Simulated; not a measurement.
Base system: ZnS in the zinc blende structure (space group F-43m, No. 216; a = 5.4434 Å). Axes: x, y, z lie along the cube axes.

Method: DFT with PBE, PAW potentials and a 420 eV plane-wave cutoff, spin-orbit coupling left out.

Before the change:

- Volume per atom: 20.16 Å³

Now apply this change: compressive biaxial strain of 2.50 % in the plane normal to [001], as in epitaxy on a mismatched substrate; the out-of-plane cell vector and the atoms relax.

Task: Estimate the effect on the volume per atom.

Result: The volume per atom shrinks by 0.45 Å³, from 20.16 Å³ to 19.71 Å³.

No phonon test of stability was made.
